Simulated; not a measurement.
The parent structure is Rh in the fcc (Cu type) structure (space group Fm-3m, No. 225; a = 3.832 Å; relaxed with 0.1 eV smearing). Axes: x, y, z lie along the cube axes.

Method: PBE, no spin-orbit coupling.

Modification: the cell is stretched by 2.50 % along z with no lateral relaxation; the atoms relax in the strained cell.

**Question.** What happens to the energy relative to the base and stress?

**Answer.** The energy rises by 11 meV/atom; the stress (xx, yy, zz, yz, xz, xy; compression positive) is (-4.0, -4.0, -9.3, 0.0, 0.0, 0.0) GPa.

Stability against distortions was not tested. The final runs are not spin-polarised. Rh lies near a magnetic instability that expansion can trigger; it was not tested.
